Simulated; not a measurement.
**Carrier properties of BP under load (space group Imm2)**

Data:

```yaml
crystal:
  lattice:
    - [0.00584, 2.27399, 2.26596]
    - [2.27399, 0.00584, 2.26596]
    - [2.27982, 2.27982, 0.00000]
  atoms:
    - { symbol: B, position: [0.00020, 0.00020, 0.99980] }
    - { symbol: P, position: [0.24980, 0.24980, 0.25020] }
```

Computed with r2SCAN with spin-orbit coupling, rigid bands (plane waves, PAW). Condition of this run: uniaxial stress along [110] of -2 GPa (compression positive) (the target of the relaxation). Cell: cell and atoms relaxed with r2SCAN, then loaded as said.

```
Property                                                                                                                                                          Result
---------------------------------------------------------------------------------------------------------------------------------------  -------------------------------
band gap                                                                                                                                                         1.35 eV
electron conductivity mass (300 K, dilute)                                                                                               0.26 (x), 0.26 (y), 0.67 (z) mₑ
hole conductivity mass (300 K, dilute)                                                                                                   0.39 (x), 0.39 (y), 0.40 (z) mₑ
effective density of states N_c (300 K)                                                                                                                      1.7e19 cm⁻³
effective density of states N_v (300 K)                                                                                                                      1.4e19 cm⁻³
density-of-states mass, electrons                                                                                                                                0.78 mₑ
density-of-states mass, holes                                                                                                                                    0.66 mₑ
Seebeck coefficient, n-type 1e19 cm⁻³, 300 K                                                                                                                   -319 μV/K
best n-type power factor at 300 K for τ = 10 fs (best axis; densities from 1e16 to 1e21 cm⁻³ tried, whether or not they can be reached)     18.6 μW/(cm·K²) at 3e20 cm⁻³
Seebeck coefficient, p-type 1e19 cm⁻³, 300 K                                                                                                                    306 μV/K
best p-type power factor at 300 K for τ = 10 fs (best axis; densities from 1e16 to 1e21 cm⁻³ tried, whether or not they can be reached)     13.9 μW/(cm·K²) at 1e20 cm⁻³
```

x, y and z are the cubic axes, and "best axis" means the best of these three. The load makes [110] and [1-10] inequivalent, which equal x and y values hide: holes are clearly heavier along [110] than along [1-10], electrons slightly lighter.

Rigid bands; masses and Seebeck coefficients take one relaxation time τ for all states and one kind of carrier; polarons and phonon drag are left out.
